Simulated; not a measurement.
Start of a relaxation of (Ru,Ir) alloy cell IrRu3 (hexagonal close-packed start), prepared with a machine-learned potential:

```
CELL_PARAMETERS angstrom
      1.36964    -7.11740    -4.33631
     -1.36986     7.11725    -4.33613
      6.84874     2.37250     4.33643
ATOMIC_POSITIONS crystal
  Ir 0.53920 0.37429 0.16452
  Ru 0.29074 0.50138 0.04147
  Ru 0.79038 0.99895 0.04044
  Ir 0.29119 0.99942 0.54366
  Ru 0.54317 0.62705 0.41519
  Ir 0.04017 0.12369 0.41672
  Ir 0.29053 0.74942 0.28929
  Ru 0.79269 0.24827 0.29210
  Ru 0.03897 0.87581 0.16293
  Ru 0.54357 0.12805 0.91634
  Ru 0.29123 0.24784 0.79415
  Ru 0.54234 0.87364 0.66847
  Ir 0.04217 0.37489 0.66473
  Ru 0.79715 0.50384 0.54572
  Ru 0.03929 0.62196 0.91599
  Ru 0.79389 0.75310 0.79256
  Ir 0.46022 0.12724 0.33425
  Ru 0.20493 0.25054 0.20578
  Ru 0.70578 0.74991 0.20596
  Ru 0.21174 0.75162 0.71251
  Ir 0.46011 0.37702 0.58350
  Ru 0.95450 0.87155 0.58501
  Ru 0.21252 0.50313 0.45793
  Ru 0.70560 0.99659 0.45939
  Ir 0.95638 0.62339 0.33297
  Ru 0.46159 0.87870 0.08175
  Ru 0.20457 0.99507 0.95642
  Ru 0.45914 0.62386 0.83524
  Ru 0.96066 0.12663 0.83444
  Ru 0.71038 0.24975 0.71068
  Ru 0.95405 0.36990 0.08281
  Ru 0.71112 0.50352 0.95710
```

The numbers are results of PBE (plane waves to 420 eV, PAW), not measurements. Spin–orbit coupling is left out; the runs are not spin-polarised. Its k-point mesh 5×5×5, Fermi–Dirac width 0.05 eV.

Held fixed: nothing of the cell; free forces relaxed under 0.03 eV/Å.

Q: What does it relax into, and how much energy is released?

A: The energy falls by 0.126 eV, and the end has space group P1.

```
CELL_PARAMETERS angstrom
      1.36466    -7.09587    -4.31549
     -1.36475     7.09574    -4.31531
      6.82812     2.36621     4.31550
ATOMIC_POSITIONS crystal
  Ir 0.54023 0.37465 0.16448
  Ru 0.29103 0.50010 0.04104
  Ru 0.79042 0.99907 0.03968
  Ir 0.29231 0.99959 0.54408
  Ru 0.54277 0.62620 0.41668
  Ir 0.03952 0.12427 0.41608
  Ir 0.29190 0.74868 0.29055
  Ru 0.79182 0.24827 0.29021
  Ru 0.03924 0.87448 0.16407
  Ru 0.54195 0.12469 0.91704
  Ru 0.29115 0.24935 0.79285
  Ru 0.54345 0.87597 0.66886
  Ir 0.04212 0.37547 0.66802
  Ru 0.79398 0.50246 0.54440
  Ru 0.04183 0.62453 0.91580
  Ru 0.79286 0.75197 0.79267
  Ir 0.45897 0.12539 0.33224
  Ru 0.20621 0.24973 0.20604
  Ru 0.70658 0.74995 0.20641
  Ru 0.20982 0.75058 0.71102
  Ir 0.46076 0.37851 0.58501
  Ru 0.95674 0.87433 0.58496
  Ru 0.20954 0.50062 0.45851
  Ru 0.70811 0.99853 0.45858
  Ir 0.95691 0.62345 0.33242
  Ru 0.45876 0.87451 0.08191
  Ru 0.20612 0.99848 0.95703
  Ru 0.46025 0.62687 0.83435
  Ru 0.95758 0.12424 0.83449
  Ru 0.71061 0.25091 0.71106
  Ru 0.95740 0.37293 0.08178
  Ru 0.70908 0.50122 0.95766
```
